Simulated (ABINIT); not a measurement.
ABINIT 10.0.3, DFT, PBE, plane waves, JTH v2.0 PBE PAW: zinc-blende InP, 2 atoms. Basis and mesh were picked for this test and aren't claimed converged.

```
Item                                              Result
-----------------------  -------------------------------
cell                     4.15, 4.15, 4.15 Å; 60, 60, 60°
task                                                 scf
ecut                                               15 Ha
pawecutdg                                          30 Ha
nband                                                 16
k mesh (ngkpt)                                  10×10×10
shiftk                                             0×0×0
nstep                                                100
tolvrs                                             1e-09
occopt                                                 7
tsmear                                          0.002 Ha
diemac                                                12
prtwf                                                  0
prtden                                                 0
paral_kgb                                              0
iscf                                                  12
wfoptalg                                    10 (default)
nline                                        4 (default)
dielng                                 1.07748 (default)
kptopt                                       1 (default)
k-points after symmetry                               47
bands                                                 16
symmetry operations                                   24
```

Hardware: Intel Xeon 6 (Granite Rapids), 96 cores on 1 socket, 2 hardware threads a core, 3 L3 cache groups, 3 NUMA nodes.

Run on 4 ranks, it takes 9.5 s from launch to exit:

```bash
OMP_NUM_THREADS=1 mpirun -np 4 abinit run.abi
```

From its output:

```
 Symmetries : space group F-4 3 m (#216); Bravais cF (face-center cubic)
================================================================================
 Values of the parameters that define the memory need of the present run
     intxc =       0    ionmov =       0      iscf =      12    lmnmax =      18
     lnmax =       6     mgfft =      30  mpssoang =       3    mqgrid =    3001
     natom =       2  nloc_mem =       2    nspden =       1   nspinor =       1
    nsppol =       1      nsym =      24    n1xccc =       1    ntypat =       2
    occopt =       7   xclevel =       2
-    mband =          16        mffmem =           1         mkmem =          12
       mpw =         962          nfft =       27000          nkpt =          47
Pmy_natom=         1
 PAW method is used; the additional fine FFT grid is defined by:
   mgfftf=        40    nfftf =     64000
================================================================================
P This job should need less than                      24.438 Mbytes of memory.
-          fftalg         312
           istwfk        2    0    0    0    0    3    0    0    0    0
            ngfft          30      30      30
          ngfftdg          40      40      40
-   mpi_nproc: 4, omp_nthreads: -1 (-1 if OMP is not activated)
solver: {iscf: 12, nstep: 100, nline: 4, wfoptalg: 10, }
...
-<BEGIN_TIMER mpi_nprocs = 4, omp_nthreads = 1, mpi_rank = 0>
- cpu_time =            9.3, wall_time =            9.3
-
- routine                                    cpu     %          wall   %        number of calls
-                                                                                (-1=no count)
- fourwf%(pot)                              4.917  13.3         4.927  13.3          19336
- nonlop(apply)                             0.919   2.5         0.923   2.5          19336
- vtorho(MPI)                               0.617   1.7         0.617   1.7             19
- pspini                                    0.608   1.6         0.608   1.6              1
- xc:pot/=fourdp                            0.502   1.4         0.503   1.4             20
- projbd                                    0.307   0.8         0.307   0.8          15304
- fourwf%(den)                              0.303   0.8         0.303   0.8           2052
- vtowfk(ssdiag)                            0.144   0.4         0.145   0.4             -1
- pawinit                                   0.123   0.3         0.123   0.3              2
- fourdp                                    0.123   0.3         0.123   0.3            328
- getghc(/=fourXX,nonlop,fock_XX)           0.075   0.2         0.069   0.2             -1
- pawdenpot                                 0.075   0.2         0.075   0.2             19
- vtowfk(contrib)                           0.068   0.2         0.068   0.2            228
- mkrho/=                                   0.036   0.1         0.036   0.1             38
- pawmkrho                                  0.036   0.1         0.036   0.1             19
- get_dtsets_pspheads                       0.034   0.1         0.034   0.1              1
- mkffnl                                    0.019   0.1         0.019   0.1            240
- abinit(outvars)                           0.014   0.0         0.014   0.0              1
- nonlop(forstr)                            0.014   0.0         0.014   0.0            108
- pawdij/symdij                             0.014   0.0         0.014   0.0             19
- abinit(after driver)                      0.013   0.0         0.013   0.0              1
- symrhg(no FFT)                            0.008   0.0         0.008   0.0             19
- pawmkrho:symrhoij                         0.008   0.0         0.008   0.0             19
- ewald                                     0.007   0.0         0.007   0.0              1
- stress                                    0.007   0.0         0.007   0.0              1
- newkpt(excl. rwwf   )                     0.006   0.0         0.006   0.0             -1
- abinit(init,iofn1,herald)                 0.005   0.0         0.005   0.0              1
- forces                                    0.004   0.0         0.004   0.0              1
- ewald2 (+vdw_dftd)                        0.004   0.0         0.004   0.0              1
- abinit(chkinp,chkvars)                    0.003   0.0         0.003   0.0              1
- nhatgrid                                  0.002   0.0         0.002   0.0              2
- vtorho:pawmkrhoij                         0.002   0.0         0.002   0.0             19
- vtowfk  (1)                               0.002   0.0         0.002   0.0            228
- setsym                                    0.001   0.0         0.001   0.0              1
- scfcv-scprqt                              0.001   0.0         0.001   0.0             19
- kpgsph                                    0.000   0.0         0.000   0.0             59
- others (124)                              0.000   0.0         0.000   0.0             -1
-<END_TIMER>
[partitions, summed over ranks]
 Partitioning of scfcv_core
- scfcv_core                               34.033  91.9        34.045  91.9              4
- scfcv_core(setvtr)                        0.181   0.5         0.181   0.5             76
- scfcv_core(loop, PAW)                     0.268   0.7         0.268   0.7             76
- scfcv_core(vtorho(f))                    30.958  83.6        30.970  83.6             76
- scfcv-scprqt                              0.010   0.0         0.010   0.0             76
- scfcv_core(mix den - newrho)              0.081   0.2         0.081   0.2             72
- scfcv_core(rhotov)                        2.302   6.2         2.302   6.2             72
- scfcv_core(afterscfloop)                  0.138   0.4         0.138   0.4              4
- scfcv_core(outscfcv)                      0.089   0.2         0.089   0.2              4
- subtotal                                 34.033  91.9        34.045  91.9
 Partitioning of vtorho
- vtorho                                   30.958  83.6        30.969  83.6             76
- vtorho(bef. spin loop)                    0.015   0.0         0.015   0.0             76
- vtorho(bef. kpt  loop)                    0.074   0.2         0.074   0.2             76
- vtorho(bef. vtowfk)                       0.099   0.3         0.099   0.3            893
- vtowfk                                   27.729  74.9        27.740  74.9            893
- vtorho(MPI)                               1.412   3.8         1.412   3.8             76
- vtorho(newocc)                            0.019   0.1         0.019   0.1             76
- vtorho(mkrho 1)                           1.428   3.9         1.428   3.9             76
- vtorho(mkrho 2)                           0.172   0.5         0.172   0.5             76
- subtotal                                 30.958  83.6        30.969  83.6
 Partitioning of vtowfk
- vtowfk                                   27.729  74.9        27.740  74.9            893
- cgwf                                     26.844  72.5        26.853  72.5            987
- vtowfk(subdiago)                          0.130   0.4         0.131   0.4            987
- vtowfk(pw_orthon)                         0.432   1.2         0.432   1.2            987
- vtowfk(2)                                 0.034   0.1         0.034   0.1             -4
- vtowfk(3)                                 0.281   0.8         0.281   0.8             -4
- subtotal                                 27.729  74.9        27.740  74.9
 Partitioning of getghc
- getghc                                   24.609  66.5        24.618  66.5          75803
- fourwf%getghc                            20.556  55.5        20.580  55.6          75803
- nonlop%getghc                             3.763  10.2         3.773  10.2          75803
- getghc(/=fourXX,nonlop,fock_XX)           0.290   0.8         0.265   0.7             -4
- subtotal                                 24.609  66.5        24.618  66.5
```

Times are wall-clock medians of two to five runs, from launch to exit, with nothing else on the machine. Unless noted, each process is bound to its own block of adjacent cores. The times hold for this build (conda-forge: MPICH, OpenBLAS, FFTW3, no OpenMP, no ScaLAPACK). Scratch files lie in a memory file system.

### Question
What holds this run back, and which change relieves it on the same cores with the result kept within 1.0 meV/atom in energy, 0.050 GPa in pressure?

### Answer
The largest part is solving the bands at each k-point (vtowfk), 73 % of the time from launch to exit. Inside it, the FFT part of H·ψ (fourwf%getghc) takes 5.1 s of 6.9 s. One change that relieves it (others may too): going from iscf = 12 to iscf = 14, one of the fastest among the values tried that keep the result: 9.5 s to 5.9 s (1.6× as fast). The largest move is in solving the bands at each k-point (vtowfk): 6.9 s to 4.1 s. Most of it follows the count of iterations, 19 against 10. These two results differ by: energy under 0.001 meV/atom, pressure 0.0014 GPa. Others tried: iscf = 17 (default) (5.9 s).
